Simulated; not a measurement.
This concerns the energy of configuration A over configuration B. The value is E(A) − E(B).

Cell A: a stack of composition MoSi17H12O40 on the in-plane vectors of Mo (bcc, Im-3m) (110), but not a cut of that crystal, 70 atoms, rectangular cell of 9.48 × 8.94 Å (84.8 Å²), symmetry P1 within 0.02 Å, 12.0 Å thick under 17 Å of vacuum, so it may be strained; planes from bottom to top: H2O | Si7H4O15 | MoSi10H5O23 | O | H, its two faces unlike (dipole correction applied); a model cell; spin state with PBE: run without spin, k-point mesh 4×4×1.
```yaml
crystal:
  lattice:
    - [9.48326, 0.00000, 0.00000]
    - [0.00000, 8.94090, 0.00000]
    - [0.00000, 0.00000, 29.27273]
  atoms:
    - { symbol: O, position: [0.80183, 0.46233, 0.42686] }
    - { symbol: O, position: [0.98091, 0.52297, 0.49473] }
    - { symbol: O, position: [0.96812, 0.33519, 0.56462] }
    - { symbol: O, position: [0.34453, 0.79517, 0.45078] }
    - { symbol: O, position: [0.84863, 0.99068, 0.46676] }
    - { symbol: O, position: [0.59912, 0.86064, 0.47521] }
    - { symbol: O, position: [0.03915, 0.97866, 0.39990] }
    - { symbol: O, position: [0.58179, 0.35506, 0.38371] }
    - { symbol: O, position: [0.54582, 0.11128, 0.61061] }
    - { symbol: O, position: [0.98971, 0.63393, 0.57422] }
    - { symbol: O, position: [0.55952, 0.61983, 0.42316] }
    - { symbol: O, position: [0.38740, 0.14284, 0.37091] }
    - { symbol: O, position: [0.15815, 0.33300, 0.62816] }
    - { symbol: O, position: [0.52461, 0.88918, 0.38741] }
    - { symbol: O, position: [0.45755, 0.80335, 0.61215] }
    - { symbol: O, position: [0.88261, 0.85592, 0.62368] }
    - { symbol: O, position: [0.42742, 0.25597, 0.54043] }
    - { symbol: O, position: [0.19950, 0.35263, 0.51298] }
    - { symbol: O, position: [0.66484, 0.09080, 0.52673] }
    - { symbol: O, position: [0.91737, 0.72575, 0.42954] }
    - { symbol: O, position: [0.66452, 0.35024, 0.57198] }
    - { symbol: O, position: [0.71343, 0.59660, 0.34833] }
    - { symbol: O, position: [0.08625, 0.05680, 0.59587] }
    - { symbol: O, position: [0.91371, 0.16663, 0.64432] }
    - { symbol: O, position: [0.09436, 0.86112, 0.48313] }
    - { symbol: O, position: [0.31447, 0.42560, 0.36903] }
    - { symbol: O, position: [0.78946, 0.82261, 0.53953] }
    - { symbol: O, position: [0.30740, 0.83397, 0.54077] }
    - { symbol: O, position: [0.72801, 0.62042, 0.60414] }
    - { symbol: O, position: [0.49832, 0.59388, 0.54899] }
    - { symbol: O, position: [0.28767, 0.06809, 0.48614] }
    - { symbol: O, position: [0.23109, 0.64609, 0.61824] }
    - { symbol: O, position: [0.07873, 0.48804, 0.41131] }
    - { symbol: O, position: [0.39734, 0.30319, 0.44848] }
    - { symbol: Si, position: [0.14832, 0.46540, 0.36093] }
    - { symbol: Si, position: [0.57945, 0.19441, 0.56230] }
    - { symbol: Si, position: [0.72572, 0.93998, 0.50254] }
    - { symbol: Si, position: [0.26121, 0.88878, 0.49046] }
    - { symbol: Si, position: [0.50857, 0.78926, 0.43351] }
    - { symbol: Si, position: [0.35494, 0.70148, 0.57586] }
    - { symbol: Si, position: [0.41937, 0.30535, 0.39302] }
    - { symbol: Si, position: [0.84946, 0.73202, 0.58355] }
    - { symbol: Si, position: [0.98231, 0.99348, 0.63830] }
    - { symbol: Si, position: [0.94720, 0.54845, 0.44149] }
    - { symbol: Si, position: [0.06396, 0.48329, 0.54295] }
    - { symbol: Si, position: [0.41948, 0.97551, 0.35158] }
    - { symbol: Si, position: [0.32188, 0.24303, 0.49437] }
    - { symbol: Si, position: [0.97447, 0.88951, 0.44457] }
    - { symbol: Si, position: [0.02673, 0.23120, 0.60465] }
    - { symbol: Si, position: [0.66680, 0.50961, 0.39521] }
    - { symbol: Si, position: [0.60214, 0.51375, 0.58662] }
    - { symbol: H, position: [0.00229, 0.07683, 0.39222] }
    - { symbol: H, position: [0.51368, 0.00588, 0.60982] }
    - { symbol: H, position: [0.20977, 0.28832, 0.65327] }
    - { symbol: H, position: [0.42952, 0.78480, 0.64349] }
    - { symbol: H, position: [0.79434, 0.55868, 0.33180] }
    - { symbol: H, position: [0.13064, 0.65645, 0.60879] }
    - { symbol: O, position: [0.13211, 0.60827, 0.32706] }
    - { symbol: H, position: [0.18981, 0.69843, 0.33175] }
    - { symbol: O, position: [0.05967, 0.32370, 0.33881] }
    - { symbol: H, position: [0.08451, 0.29618, 0.30784] }
    - { symbol: O, position: [0.06129, 0.93897, 0.68529] }
    - { symbol: H, position: [0.08584, 0.01701, 0.70671] }
    - { symbol: O, position: [0.49798, 0.98314, 0.30201] }
    - { symbol: H, position: [0.57839, 0.91756, 0.29840] }
    - { symbol: O, position: [0.26720, 0.88910, 0.34580] }
    - { symbol: H, position: [0.18901, 0.92652, 0.36485] }
    - { symbol: O, position: [0.48665, 0.47142, 0.62970] }
    - { symbol: H, position: [0.51436, 0.38529, 0.64799] }
    - { symbol: Mo, position: [0.29972, 0.44621, 0.57675] }
```

Cell B: a stack of composition MoSi17H12O40 on the in-plane vectors of Mo (bcc, Im-3m) (110), but not a cut of that crystal, 70 atoms, rectangular cell of 9.48 × 8.94 Å (84.8 Å²), symmetry P1 within 0.02 Å, 12.8 Å thick under 17 Å of vacuum, so it may be strained; planes from bottom to top: H2O | Si7H4O16 | Si3O5 | MoSi7H4O17 | H | O | H, its two faces unlike (dipole correction applied); a model cell; spin state with PBE: run without spin, k-point mesh 4×4×1.
```xyz
70
Lattice="9.4833 0.0000 0.0000 0.0000 8.9409 0.0000 0.0000 0.0000 29.2727" Properties=species:S:1:pos:R:3 pbc="T T T"
O      7.2442     4.0429    12.4472
O      8.9274     3.8070    14.4192
O      9.2988     2.1993    16.5429
O      3.6460     7.5725    13.3529
O      8.5841    -0.1784    14.0126
O      6.2120     8.1286    13.2187
O      0.5046     8.1176    11.9182
O      5.0279     3.2995    11.3076
O      5.9526     1.2883    16.9918
O      9.9492     4.7736    16.7058
O      5.2397     5.7783    12.2853
O      3.4237     1.3158    10.5153
O     -0.5353     2.6432    19.1356
O      4.8401     8.0582    11.0078
O      3.7764     9.3950    17.8557
O      9.6900     6.6959    18.5248
O      4.3195     2.4401    15.1926
O      1.8838     3.1565    15.1822
O      6.7120     1.5617    14.4539
O      8.5964     6.1884    13.2262
O      6.4391     3.7378    16.0482
O      6.5538     5.1615    10.0783
O      1.0332     0.5190    18.4731
O      8.2141     0.1553    18.1289
O      1.2718     7.2135    14.3160
O      2.5402     3.7831    10.5628
O      8.2473     6.9018    16.3346
O      3.2335     7.4546    16.0406
O      7.6386     5.0122    18.0523
O      5.7409     6.2902    16.6038
O      2.4371     0.6302    14.6353
O      3.7997     6.9275    18.6066
O      0.3894     4.2335    11.9735
O      3.0229     2.5064    12.8553
Si     0.9612     4.1821    10.4427
Si     5.8577     2.2844    15.6225
Si     6.9989     8.8569    14.4521
Si     2.6933     7.9564    14.6049
Si     4.9898     7.3722    12.4697
Si     4.2501     7.8471    17.3030
Si     3.5135     2.7194    11.3133
Si     8.8872     5.8281    17.3431
Si     9.4839     8.2318    18.9425
Si     8.6697     4.5762    13.0011
Si     0.3978     3.5060    15.6783
Si     3.7387     8.7412    10.0117
Si     2.9201     2.1611    14.4255
Si     9.4655     7.5503    13.3926
Si     9.2487     1.5258    17.9900
Si     6.0179     4.5756    11.5101
Si     6.2210     4.8682    17.2143
H     -0.0886     8.7843    11.5359
H      5.0233     1.1779    17.4363
H     -0.4366     2.3340    20.0492
H      2.8481     9.5491    18.1275
H      7.2547     4.6595     9.6340
H      4.0065     5.9749    18.5488
O      0.7964     5.5508     9.5876
H      1.4628     6.2719     9.6404
O      0.0334     3.0299     9.7098
H      0.2277     2.8735     8.7741
O     -0.1992     8.3562    20.5604
H     -0.3748     7.5292    21.0318
O      4.3529    -0.1266     8.5009
H      4.9886    -0.8168     8.2663
O      2.3475     7.8688     9.9948
H      1.7428     7.9925    10.7709
O      5.0407     4.3747    18.2696
H      5.2935     3.7114    18.9263
Mo     6.6862     8.1106    16.7871
```

Computed with an electronic-structure code (plane waves, PAW), the program's default PAW set, cutoff 420 eV, 500 eV for r2SCAN. The structures are at rest with PBE, within the held lattices; other levels are single points on them. Neutral cells; Fermi-Dirac smearing of at most 0.10 eV in the solids, energies taken to zero width. The lattices are those relaxed with PBE or held as stated, so at other levels the solids can be strained, which adds to the spread. Larger cells are relaxed on a coarser mesh till forces fall under 0.03 eV/Å, which some starts already meet. A dispersion term (D3(BJ), or D4 for r2SCAN) was computed beside these levels and is taken off wherever the name lacks it. The PAW files were made for PBE and serve at the other functionals too. Space groups of crystals are read within 0.01 Å. No zero-point or thermal terms. Cells are local rest points, mostly with their start's symmetry. The d electrons get no Hubbard U. Values are for these cell sizes.

Q: Estimate the value that PBE returns for this input.

A: 0.68 eV for A less B, so B lies lower when both are run without spin. Each cell holds a lone Mo atom in hydroxylated silica, whose d electrons may favour a magnetic state; none was tried, and one could change this difference.

Q: How does the value move with the functional?

A: 
```tsv
Functional	value (eV)	less PBE
r2SCAN	0.48	-0.20
```

The levels shown span 0.20 eV, from r2SCAN (0.48) to PBE (0.68).

The program is a first-principles code.
